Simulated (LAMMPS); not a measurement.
Pressure dependence of C (diamond structure) at 2400 K, from the crystal.

Method: classical MD, pair style rebo, file CH.rebo; code LAMMPS.

```json
[
 {"P (GPa)": "0", "state": "crystal; no diffusion seen in 21 ps", "volume": "5.8936 ± 0.0003 Å³/atom", "coordination number": "4.00 (counted to 1.98 Å)"},
 {"P (GPa)": "2", "state": "crystal; no diffusion seen in 21 ps", "volume": "5.8699 ± 0.0002 Å³/atom", "coordination number": "4.00 (counted to 1.98 Å)"},
 {"P (GPa)": "5", "state": "crystal; no diffusion seen in 21 ps", "volume": "5.8343 ± 0.0003 Å³/atom", "coordination number": "4.00 (counted to 1.98 Å)"}
]
```

Caution: in nature this polymorph isn't the stable one over the whole range of temperature at this pressure, and short runs keep a crystal in its starting form.

Caution: a run this short can hold a crystal over, or a liquid under, the potential's own melting point, which these runs don't give.

Caution (5 GPa): enthalpy drifts during the constant-pressure average, though the crystal keeps its diamond structure.

Estimate the isothermal bulk modulus at zero pressure. A parabola P(ln V) through the three points gives −dP/d ln V = 500 GPa at zero pressure.

States go by the mean squared displacement: a species diffuses where it passes 1.5 Å², still rises and gives D over 1e-6 cm²/s; a crystal has left its structure where atoms lie 0.35 Å off their sites on average or a cubic box changes its shape by 3 %, or the axial ratios of another lie 8 % off the starting cell's, which the potential's own relaxation can also do.

The ± values are statistical; the model's systematic error is not in them.
